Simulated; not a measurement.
An input for Mg-slab alone, frozen as in the stack:

Input:
```yaml
crystal:
  lattice:
    - [3.282280967, 0.0, 0.0]
    - [-1.641140483, 2.8425387, 0.0]
    - [0.0, 0.0, 31.92]
  atoms:
    - { symbol: Mg, position: [0.666666667, 0.333333333, 0.477998265] }
    - { symbol: Mg, position: [0.0, 0.0, 0.554104965] }
    - { symbol: Mg, position: [0.666666667, 0.333333333, 0.630884548] }
    - { symbol: Mg, position: [0.0, 0.0, 0.709475069] }
  symmetry: { detect: true }
basis:
  ecutwfc: 420
  ecutrho_ratio: 4
  xc_grid: 2
kpoints:
  mp_grid: { grid: [15, 15, 1] }
hamiltonian:
  xc: pbe
  dispersion: d3bj
  pseudopotentials: { kind: paw }
scf:
  n_extra_bands: 14
  occupations: { method: fermi_dirac, width: 0.05 }
output:
  forces: true
  eigenvalues: true
efield:
  axis: 3
  dipole_correction: true
```

All values below come from PBE+D3(BJ) (plane waves to 420 eV, PAW). Scalar-relativistic, without spin–orbit coupling. Its k-point mesh 15×15×1, Fermi–Dirac width 0.05 eV. A dipole correction is on.

Problem. Write the closing report of this run, without the band table and long remarks, to eight decimals at most.

Solution. 
```
SCF converged after 6 iterations
Free energy (F): -7695.362162 eV
Harris-Foulkes:  -7695.362162 eV  (|F-HF|=1.75e-9)
Internal energy: -7695.345546 eV  (E = F + TS)
E sigma→0 (E₀):  -7695.353854 eV
Entropy (-TS):   -0.016616 eV (-4.154 meV/atom)
Fermi energy:    -0.833115 eV
Dipole field:    D = 0.000098 V/Å  (p = 0.000161 e·Å, saw-weighted, corrected)
Work function:   Φ+ = 3.7992 eV   Φ− = 3.8023 eV
Levels:          The Fermi level and band energies are counted from a zero that moves with the ramp; work functions are not
--- Per-component energies (eV) ---
  E_band       = -1690.739984
  E_kinetic    = 297.577967
  E_local      = -46809.056971  (includes V_loc(G=0)·N_el)
  E_nonlocal   = 383.122695
  E_hartree    = 22348.270610
  E_xc         = -112.123221
  E_vxc        = -144.567730  (∫ρ·V_xc dr)
  E_paw        = -1170.676495  (= ΣΔE_a)
  E_vpaw       = -114.347715  (= ΣTr[D̂ρ^β])
  E_aug_tail   = -0.000011  (compensation charges beyond the density's cutoff)
  E_efield     = 0.000000  (sawtooth field / dipole correction)
  E_vefield    = 0.000078  (∫n·V_field dr)
  E_ewald      = 17368.414079
  E_disp       = -0.874200  (pairwise vdW)
  E_smearing   = -0.016616  (= −TS)
  E_closure    = 0.000000  (closes the sum)
  Σ components = -7695.362162   (vs F -7695.362162, Δ=0.00e0)
--- Forces (eV/Å), atoms counted from 1 ---
  atom   1  Mg     0.00000000     0.00000000    -0.21088196
  atom   2  Mg    0.00000000    0.00000000     0.10956513
  atom   3  Mg     0.00000000     0.00000000     0.01397881
  atom   4  Mg    0.00000000    0.00000000     0.08733391
  max |Σ_I F_I| component: 4.10e-6 eV/Å
```

Cost: very roughly 11 core-seconds.
